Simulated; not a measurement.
Results of PBE (plane waves, PAW) for cubic perovskite RbZnF3.

Excerpt of the program's output:

```
Crystal: 5 atoms, lattice volume = 69.029 Å³
Basis set: ecut = 520 eV, 1863 PW (Γ), exchange–correlation on 64×64×64 points (8 copies of the dense FFT grid, shifted against one another)
Bands: 26, of which v1, the nominal top of the filled ones, is band 21 counted from 1 (20 counted from 0)
Symmetry: 48 space group operations
Space group: Pm-3m (ITA 221), of the structure as read, at distance tolerance 4.1e-5 Å
k-points: 35 of 512
Functional: x = pbe(κ = 0.804, μ = 0.2195149727645171), c = pbe(β = 0.06672455060314922)
SCF iter   1: F=—  HF=-9015.701831 eV  |F-HF|=—  |Δ(HF+E_count)|=         —  Δρ=1.03e-3  dr2=1.68e-4
SCF iter   2: F=—  HF=-9015.702261 eV  |F-HF|=—  |Δ(HF+E_count)|=   4.31e-4  Δρ=7.11e-4  dr2=1.71e-4
  ...
SCF iter   8: F=—  HF=-9015.701943 eV  |F-HF|=—  |Δ(HF+E_count)|=   2.04e-9  Δρ=9.19e-7  dr2=7.01e-10
SCF iter   9: F=-9015.701943 eV  HF=-9015.701943 eV  |F-HF|=1.51e-10  |Δ(HF+E_count)|=  2.73e-11  Δρ=5.58e-7  dr2=1.79e-10
SCF 1 converged in 9 iterations: F = -9015.701943 eV  dr2 = 1.79e-10
SCF converged after 9 iterations
Free energy (F): -9015.701943 eV
Internal energy: -9015.701943 eV  (E = F + TS)
E sigma→0 (E₀):  -9015.701943 eV
Fermi energy:    6.491139 eV
--- Forces (eV/Å), atoms counted from 1 ---
  atom   1  Rb    -0.00000000     0.00000000     0.00000000
  atom   2  Zn     0.00000000    -0.00000000    -0.00000000
  atom   3  F      0.00000000    -0.00000000    -0.00000000
  atom   4  F      0.00000000     0.00000000    -0.00000000
  atom   5  F      0.00000000    -0.00000000     0.00000000
--- Stress (GPa, compression-positive) ---
        4.866298       0.000000      -0.000000
       -0.000000       4.866298      -0.000000
        0.000000      -0.000000       4.866298
  P = ⅓ Tr σ = 4.8663 GPa (48.663 kbar)
```

Q: Write an input file that could have produced this run (the log leaves some choices open).

A: This is not unique; one that fits is 
Input:
```yaml
crystal:
  lattice:
    - [4.1021402748, 0.0, 0.0]
    - [0.0, 4.1021402748, 0.0]
    - [0.0, 0.0, 4.1021402748]
  atoms:
    - { symbol: Rb, position: [0.0, 0.0, 0.0] }
    - { symbol: Zn, position: [0.5, 0.5, 0.5] }
    - { symbol: F, position: [0.5, 0.0, 0.5] }
    - { symbol: F, position: [0.0, 0.5, 0.5] }
    - { symbol: F, position: [0.5, 0.5, 0.0] }
basis:
  ecutwfc: 520
  ecutrho_ratio: 4
  xc_grid: 2
kpoints:
  mp_grid: { grid: [8, 8, 8] }
hamiltonian:
  xc: pbe
  dispersion: none
  pseudopotentials: { kind: paw }
scf:
  occupations: { method: fermi_dirac, width: 0.01 }
  convergence: { dr2_threshold: 0.0000000005 }
output:
  forces: true
  stress: true
  eigenvalues: true
```

The cell is one volume of an energy–volume scan, off the minimum.

The result took around 4 core-seconds (rough).

The program is a code for electronic structure.
